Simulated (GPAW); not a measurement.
A self-consistent single point of Rb2CuBiI6 (Fm-3m, 10 atoms in the cell) with GPAW.

Level of theory: PBEsol, GPAW PAW datasets PBEsol (made by gpaw-setup) (plane waves; GPAW 25.7.0).

```
Rb2CuBiI6
1.0
    0.00000     5.94557     5.94557
    5.94557     0.00000     5.94557
    5.94557     5.94557     0.00000
Rb Cu Bi I
2 1 1 6
Direct
  0.75000   0.75000   0.75000
  0.25000   0.25000   0.25000
  0.50000   0.50000   0.50000
  0.00000   0.00000   0.00000
  0.73936   0.26064   0.26064
  0.26064   0.73936   0.73936
  0.26064   0.73936   0.26064
  0.73936   0.26064   0.73936
  0.26064   0.26064   0.73936
  0.73936   0.73936   0.26064
```

Reference input (self-consistent single point, DFT PBEsol, plane waves, GPAW PAW datasets PBEsol (made by gpaw-setup)): mode = pw; ecut = 850 eV; xc = PBEsol; kpts = 4 4 4; mesh shift (steps) = 0 0 0; occupations.name = fermi-dirac; occupations.width = 0.05 eV; nbands = -4; convergence.forces = 0.001 eV/Å; convergence.bands = -2; symmetry.symmorphic = false; symmetry.tolerance = 0.0005. This run's input differs from it in these lines:

```diff
@@ -23,3 +23,3 @@
             kpts={'size': (4, 4, 4), 'gamma': True},
-            occupations=FermiDirac(0.05),
+            occupations=FermiDirac(0.8),
             nbands=-4,
```

Output (repeated stretches shortened):

```
     iter     time        total  log10-change:
                         energy   eigst   dens  force
iter:   1 --:--:--   -30.121581   -0.18
iter:   2 --:--:--   -28.949146   -1.39  -1.41
iter:   3 --:--:--   -28.846699   -2.17  -1.50
iter:   4 --:--:--   -28.589588   -1.87  -1.55
iter:   5 --:--:--   -28.384952   -2.64  -1.79
iter:   6 --:--:--   -28.630721   -1.62  -1.90
iter:   7 --:--:--   -28.637195   -1.73  -2.00
iter:   8 --:--:--   -28.443205   -2.62  -2.31
iter:   9 --:--:--   -28.413067   -3.05  -2.57
iter:  10 --:--:--   -28.418336c  -3.09  -2.49
iter:  11 --:--:--   -28.469780   -3.10  -2.74
   [... lines left out ...]
iter:  14 --:--:--   -28.465795c  -4.26  -3.22
iter:  15 --:--:--   -28.466932c  -6.31  -3.51
iter:  16 --:--:--   -28.470546c  -5.93  -3.52
iter:  17 --:--:--   -28.468366c  -5.62  -3.84
iter:  18 --:--:--   -28.469145c  -7.03  -3.92
iter:  19 --:--:--   -28.469276c  -7.96c -3.95
iter:  20 --:--:--   -28.469861c  -7.00  -3.95
iter:  21 --:--:--   -28.470478c  -6.66  -3.97
iter:  22 --:--:--   -28.469360c  -6.86  -4.03c
iter:  23 --:--:--   -28.470032c  -7.13  -4.29c
iter:  24 --:--:--   -28.470213c  -7.69c -4.43c
iter:  25 --:--:--   -28.469810c  -8.03c -4.50c -2.93
iter:  26 --:--:--   -28.469950c  -8.16c -4.62c -4.16c
Converged after 26 iterations.

Dipole moment: (0.000000, 0.000000, 0.000000) |e|*Ang

Energy contributions relative to reference atoms: (reference = -1952544.241856)

Kinetic:        +38.548616
Potential:      -36.963767
External:        +0.000000
XC:             -24.984308
Entropy (-ST):   -7.127715
Local:           -1.506633
SIC:             +0.000000
--------------------------
Free energy:    -32.033807
Extrapolated:   -28.469950

Showing only first 2 kpts
 Kpt  Band  Eigenvalues  Occupancy
  0    41      2.07115    1.74834
  0    42      2.07115    1.74834
  0    43      4.26894    0.61626
  0    44      4.26894    0.61626

  1    41      1.78851    1.81637
  1    42      2.06554    1.74988
  1    43      4.52321    0.48953
  1    44      4.52321    0.48953

Fermi level: 3.62183

No gap
   [... lines left out ...]
  4 I     0.44686   -0.00000    0.00000
  5 I    -0.44686   -0.00000    0.00000
  6 I     0.00000    0.44686   -0.00000
  7 I     0.00000   -0.44686   -0.00000
  8 I    -0.00000    0.00000    0.44686
  9 I    -0.00000   -0.00000   -0.44686

Stress tensor:
    -0.002042    -0.000000    -0.000000
    -0.000000    -0.002042     0.000000
    -0.000000     0.000000    -0.002042
Stress (GPa, Voigt): [-0.3271 -0.3271 -0.3271  0.     -0.     -0.    ]
```

The run converged in 26 iterations. GPAW prints stress with tension positive. Against the reference run the free energy falls by 286 meV/atom, the pressure goes from -1.21 to 0.33 GPa and the largest force goes from 0.021 to 0.447 eV/Å.

The starting cell comes from a database of computed structures (which also holds hypothetical and non-ambient phases and stackings), without a prior relaxation at this level. Spin polarisation is off. The run gives no clean gap (levels at the Fermi energy touch, overlap or are partly filled at this smearing), which alone does not show that the compound is a metal.

Cost on one core of a shared machine: roughly 5 min.
